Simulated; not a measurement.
**Pressure series in Mg2Sn**

Consider Mg₂Sn in a hypothetical cubic Laves (MgCu2 type) structure (space group Fd-3m, No. 227). Real Mg₂Sn has the antifluorite structure (Fm-3m) at ambient pressure.

```xyz
6
Lattice="0.0000 4.1191 4.1191 4.1191 0.0000 4.1191 4.1191 4.1191 0.0000" Properties=species:S:1:pos:R:3 pbc="T T T"
Sn     0.0000     0.0000     0.0000
Sn     2.0595     2.0595     2.0595
Mg     5.1489     5.1489     5.1489
Mg     5.1489     3.0893     3.0893
Mg     3.0893     3.0893     5.1489
Mg     3.0893     5.1489     3.0893
```

Cell and atoms are relaxed at each pressure.

Method: DFT with PBEsol, PAW potentials and a 420 eV plane-wave cutoff, scalar-relativistic without spin-orbit coupling.

Notes on the quantities. enthalpy: H = E + PV relative to the base's energy.

| change | enthalpy | lattice parameter a |
|---|---|---|
| base | – | 8.238 Å |
| pressure −2 GPa | -0.30 eV/atom | [?] |
| pressure −1 GPa | -0.15 eV/atom | 8.308 Å |
| pressure 0.3 GPa | +0.04 eV/atom | 8.220 Å |
| pressure 0.7 GPa | +0.10 eV/atom | 8.194 Å |
| pressure 1.5 GPa | +0.21 eV/atom | [?] |
| pressure 3 GPa | +0.42 eV/atom | 8.066 Å |
| pressure 5 GPa | +0.69 eV/atom | [?] |
| pressure 7.5 GPa | +1.01 eV/atom | 7.872 Å |
| pressure 10 GPa | +1.33 eV/atom | [?] |

Problem. Some entries are withheld; estimate them.

Solution. 
- pressure −2 GPa, lattice parameter a: 8.388 Å
- pressure 1.5 GPa, lattice parameter a: 8.146 Å
- pressure 5 GPa, lattice parameter a: 7.973 Å
- pressure 10 GPa, lattice parameter a: 7.786 Å

Load acts through the strain it causes; cell and atoms are relaxed under it. No phonon test of stability was made. No other phases were tried under pressure.
